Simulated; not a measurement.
Terminations of the (0001) surface of hcp Ti, measured from the surface 'clean 1x1'. Atoms come from or go to: Mg: hcp Mg, O: ½ O2(g), Os: hcp Os, Pd: fcc Pd, Pt: fcc Pt, Ta: bcc Ta, Te: trigonal Te, Ti: hcp Ti, V: bcc V, Zn: hcp Zn. ΔE is the energy of forming the row's surface from that one (negative: more stable at these reservoirs); the vacuum level's shift is aligned on the shared bottom. No zero-point or thermal terms. These are constructed structures in small cells; real faces may alloy, dewet or reconstruct in larger ones, and not all known structures of the face are among them. Slabs of about 12 Å with all that they carry, Fermi-Dirac smearing of 0.1 eV. Bottom of the slabs: a bare face, its two planes held. Relaxed from the named starts with such symmetry as they have, on meshes of like density; energies extrapolated to zero smearing; no spin-orbit coupling, no U. Spin-polarised runs, if any, are marked in brackets, and their order is one that fits the cell; the others ran without spin. A dash marks a value that is undefined for that row (no clear gap, or no work function of a gapped slab) or was not read reliably on its mesh.

The numbers are results of PBE (plane waves to 420 eV, PAW), not measurements.

| surface | atoms added per 1x1 | ΔE per 1x1 (eV) | shift of the vacuum level (eV) | work function (eV) |
|---|---|---|---|---|
| (√3x√3)R30° surface alloy, Pt on one Ti site of the top plane | +0.333 Pt, -0.333 Ti | -0.66 | -0.29 | 4.10 |
| a layer of Zn in place of the third plane | -1 Ti, +1 Zn | -0.11 | -0.02 | 4.38 |
| (√3x√3)R30° layer of O, one a cell, on the site that continues the host's stacking | +0.333 O | -1.82 | -0.29 | 4.10 |
| a pseudomorphic layer of Pd in the host's stacking | +1 Pd | -1.22 | -0.10 | 4.28 |
| a pseudomorphic layer of V in the host's stacking [spin, 2.6 μB a cell] | +1 V | … | -0.43 | 3.83 |
| a pseudomorphic layer of Pt in the other hollow | +1 Pt | -1.50 | -0.10 | 4.29 |
| (√3x√3)R30° layer of Te, one a cell, on the site that continues the host's stacking | +0.333 Te | … | 0.07 | 4.46 |
| a layer of Mg in place of the third plane | +1 Mg, -1 Ti | 0.27 | -0.02 | 4.40 |
| a pseudomorphic layer of Mg in the other hollow | +1 Mg | … | -0.17 | 4.22 |
| a layer of Os in place of the third plane | +1 Os, -1 Ti | -0.26 | 0.06 | 4.47 |
| one row in 2 of the top plane missing | -0.5 Ti | 0.24 | -1.07 | 3.32 |
| a layer of Ta in place of the second plane | +1 Ta, -1 Ti | … | -0.06 | 4.33 |

Problem. Some entries are withheld; supply them.

Solution. 
- a pseudomorphic layer of V in the host's stacking [spin, 2.6 μB a cell], ΔE per 1x1 (eV): 0.54
- (√3x√3)R30° layer of Te, one a cell, on the site that continues the host's stacking, ΔE per 1x1 (eV): -0.85
- a pseudomorphic layer of Mg in the other hollow, ΔE per 1x1 (eV): -0.35
- a layer of Ta in place of the second plane, ΔE per 1x1 (eV): 0.30
